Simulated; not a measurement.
Start of a relaxation of (InSb)7/(CdTe)7 zinc blende (110) superlattice on InSb +2.0% (the substrate's cell is 0.3 % off cubic on its mesh, so the two in-plane strains differ):

```xyz
28
Lattice="4.7904 0.0000 0.0000 0.0000 6.7572 0.0000 0.0000 0.0000 32.3729" Properties=species:S:1:pos:R:3 pbc="T T T"
In     0.0000     0.0000     0.0000
Sb     2.3952     1.6893     0.0000
In     2.3952     3.3786     2.3154
Sb     0.0000     5.0679     2.3154
In     0.0000     0.0000     4.6307
Sb     2.3952     1.6893     4.6307
In     2.3952     3.3786     6.9461
Sb     0.0000     5.0679     6.9461
In     0.0000     0.0000     9.2614
Sb     2.3952     1.6893     9.2614
In     2.3952     3.3786    11.5768
Sb     0.0000     5.0679    11.5768
In     0.0000     0.0000    13.8922
Sb     2.3952     1.6893    13.8922
Cd     2.3952     3.3786    16.2045
Te     0.0000     5.0679    16.2045
Cd     0.0000     0.0000    18.5139
Te     2.3952     1.6893    18.5139
Cd     2.3952     3.3786    20.8232
Te     0.0000     5.0679    20.8232
Cd     0.0000     0.0000    23.1325
Te     2.3952     1.6893    23.1325
Cd     2.3952     3.3786    25.4419
Te     0.0000     5.0679    25.4419
Cd     0.0000     0.0000    27.7512
Te     2.3952     1.6893    27.7512
Cd     2.3952     3.3786    30.0605
Te     0.0000     5.0679    30.0605
```

The numbers are results of PBE (plane waves to 420 eV, PAW), not measurements. No spin–orbit coupling. Its k-point mesh 7×5×1, Fermi–Dirac width 0.01 eV.

Held fixed: cell quantities a, b, angles; free forces relaxed under 0.02 eV/Å.

Question: What does it relax into, and how much energy is released?

Answer: The energy falls by 0.096 eV, and the end has space group Pmm2, which the start had and the run cannot lower.

```xyz
28
Lattice="4.7904 0.0000 0.0000 0.0000 6.7572 0.0000 0.0000 0.0000 32.3706" Properties=species:S:1:pos:R:3 pbc="T T T"
In     0.0000     0.0179     0.0593
Sb     2.3952     1.6451    -0.0548
In     2.3952     3.2986     2.2930
Sb     0.0000     4.9633     2.3029
In     0.0000    -0.0634     4.6192
Sb     2.3952     1.6013     4.6273
In     2.3952     3.3154     6.9456
Sb     0.0000     4.9796     6.9456
In     0.0000    -0.0634     9.2719
Sb     2.3952     1.6013     9.2639
In     2.3952     3.2986    11.5982
Sb     0.0000     4.9633    11.5883
In     0.0000     0.0179    13.8319
Sb     2.3952     1.6451    13.9460
Cd     2.3952     3.4079    16.1731
Te     0.0000     5.0972    16.2315
Cd     0.0000     0.1089    18.5331
Te     2.3952     1.7441    18.5365
Cd     2.3952     3.4747    20.8363
Te     0.0000     5.1175    20.8248
Cd     0.0000     0.0934    23.1309
Te     2.3952     1.7365    23.1309
Cd     2.3952     3.4747    25.4255
Te     0.0000     5.1175    25.4371
Cd     0.0000     0.1089    27.7287
Te     2.3952     1.7441    27.7253
Cd     2.3952     3.4079    30.0887
Te     0.0000     5.0972    30.0303
```
